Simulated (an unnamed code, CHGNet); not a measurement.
**Equilibrium lattice constant a of ZrO2 (P4₂/nmc, No. 137; high-temperature phase) at several levels of theory**

No measured value is used here.

| level (code) | value (Å) |
|---|---|
| CHGNet-r²SCAN | 3.607 |
| LDA (unnamed code) | 3.557 |
| BLYP (unnamed code) | 3.655 |
| PBE (unnamed code) | 3.621 |
| PBE-D4 (unnamed code) | 3.603 |
| r²SCAN+rVV10 (unnamed code) | ___ |
| PBE0 (unnamed code) | ___ |

Task: Fill in the missing entries.

Result: 
- r²SCAN+rVV10 (unnamed code), value (Å): 3.594
- PBE0 (unnamed code), value (Å): 3.589

Cutoffs and k meshes differ between the levels. The unnamed code's density-functional and Hartree–Fock values are scalar-relativistic unless marked +SOC, with PAW data made under PBE.

Machine-learned potentials (CHGNet-r²SCAN) are trained on DFT data: a solid inside that data is no test of them.
